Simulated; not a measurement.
Take an ordered model of ZnInGaO$_{4}$ (space group R3m, No. 160) as the base. Ga and Zn fill separate layers here, while in the real crystal they share the same sites at random.

```
CELL_PARAMETERS angstrom
      1.67799     0.96879     8.70467
     -1.67799     0.96879     8.70467
      0.00000    -1.93758     8.70467
ATOMIC_POSITIONS crystal
  In 0.99692 0.99692 0.99692
  Ga 0.21295 0.21295 0.21295
  Zn 0.78119 0.78119 0.78119
  O  0.13648 0.13648 0.13648
  O  0.87897 0.87897 0.87897
  O  0.28877 0.28877 0.28877
  O  0.70472 0.70472 0.70472
```

Cartesian axes are those of the cell as printed.

Calculations: Kohn–Sham DFT with the PBE functional, run with PAW and 420 eV plane waves, scalar-relativistic without spin-orbit coupling, earlier PAW set.

Base values:

```
Property                                      Value
-----------------------------  --------------------
Shortest interatomic distance               1.938 Å
Band gap                                    1.11 eV
Valence-band top at Γ          0.00, 0.00, -0.48 eV
```

Now apply this change: uniaxial strain ε_zz = −3.59 %, all other strain components held at zero; the atoms relax in the strained cell.

Predict the new stress.

The stress (xx, yy, zz, yz, xz, xy; compression positive) is (4.60, 4.60, 9.18, 0.00, 0.00, 0.00) GPa.

What does the calculation give for the shortest interatomic distance after the change?

The shortest interatomic distance falls by 0.0123 Å to 1.925 Å.

What happens to the band gap?

The band gap goes up by 0.20 eV (1.11 eV → 1.31 eV).

What happens to the valence-band top at Γ?

The valence-band top at Γ (three highest levels, from the VBM) goes from 0.00, 0.00, -0.48 eV to 0.00, 0.00, -0.55 eV.

No phonon test of stability was made.
